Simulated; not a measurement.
Ni3Sn2S2: element substitutions

Start from Ni3Sn2S2 (space group R-3m, No. 166; non-magnetic).

```
CELL_PARAMETERS angstrom
      2.71217     1.56587     4.34363
     -2.71217     1.56587     4.34363
      0.00000    -3.13175     4.34363
ATOMIC_POSITIONS crystal
  Ni 0.50000 0.50000 0.00000
  Ni 0.00000 0.50000 0.50000
  Ni 0.50000 0.00000 0.50000
  Sn 0.00000 0.00000 0.00000
  Sn 0.50000 0.50000 0.50000
  S  0.21883 0.21883 0.21883
  S  0.78117 0.78117 0.78117
```

Each row replaces one element on all its sites; cell and atoms are relaxed.

The values are results of DFT with PBEsol, PAW potentials and a 420 eV plane-wave cutoff, scalar-relativistic without spin-orbit coupling, not measurements.

```
change   c/a ratio     density
-------  ---------  ----------
base         2.402  7.17 g/cm³
Sn → Mn      2.507  6.12 g/cm³
Sn → Fe      2.279  6.61 g/cm³
Ni → Pb      1.930  7.65 g/cm³
```

Other magnetic orders, which the real material may have, were not ruled out. Whether these cells are dynamically stable was not tested. As relaxed here, Mn2Ni3S2, Fe2Ni3S2 and Sn2Pb3S2 are hypothetical phases, not in the database extracts checked. Seeded moments were not kept for the base. Mn2Ni3S2 and Fe2Ni3S2 were run as ferromagnets and kept their moments; the other two final runs are not spin-polarised. Sn2Pb3S2 changed shape or symmetry markedly on relaxing and may have left the parent's structure type.
